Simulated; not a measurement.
OsSi (Pm-3m), the program with PBEsol, DFPT electron-phonon coupling, linearised Boltzmann equation: phonon-limited resistivity 4.69 μΩ·cm at 300 K, 6.41 μΩ·cm at 400 K, current-weighted mean free path 41 nm, Drude plasma energy 5.91 eV.

**Question.** What is the classical skin depth at 100 GHz (nonmagnetic, μ₀ = 1.257×10⁻⁶ H/m)?

**Answer.** δ = √(ρ/(π f μ₀)) = 345 nm.

**Question.** Estimate the electronic thermal conductivity at 300 K by the Wiedemann-Franz law (L₀ = 2.44×10⁻⁸ W·Ω/K²).

**Answer.** L₀T/ρ = 2.44×10⁻⁸ × 300/(4.69×10⁻⁸) = 156 W/(m·K). Inelastic scattering puts the true Lorenz number somewhat under L₀ near and below the Debye temperature.

**Question.** What Drude relaxation time do resistivity and plasma energy imply?

**Answer.** ω_p = 8.98e15 s⁻¹, so τ = 1/(ε₀ ω_p² ρ) = 29.9 fs, a damping ħ/τ of 22.0 meV.

A metal at this level (no band gap). Only scattering by harmonic phonons is included (no impurities, grain boundaries, electron-electron scattering or thermal expansion). Spin-orbit coupling is left out, which matters with elements this heavy. Halving the electron mesh (28x28x28) moves the resistivity by up to 2 % at 300 K, the mean free path by up to 6 %. Smearing 0.20 eV; phonons on a 5x5x5 q mesh, which this run doesn't test.

Computed structure with no diffraction record at hand here (it may be known, metastable or hypothetical): OsSi (Pm-3m).
